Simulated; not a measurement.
Base system: SnS$_{2}$ in the CdI2 type structure (space group P-3m1, No. 164; a = 3.661 Å, c = 5.964 Å; layered, stacked along the Cartesian z axis). Axes: x lies along a and z along c of the hexagonal cell.

Level of theory: Kohn–Sham DFT with the r2SCAN+rVV10 functional, run with PAW and 500 eV plane waves, without spin-orbit coupling.

Now apply this change: tensile biaxial strain of 4.81 % in the plane normal to [001], as in epitaxy on a mismatched substrate; the out-of-plane cell vector and the atoms relax.

**Question.** Estimate the effect on the ratio −ε⊥/ε∥ and valence-band top at Γ.

**Answer.** The ratio −ε⊥/ε∥ amounts to 0.95; the valence-band top at Γ (three highest levels, from the VBM) comes out as 0.00, -1.16, -1.16 eV.

The levels and masses belong to the bands next to the band gap. Whether these cells are dynamically stable was not tested.
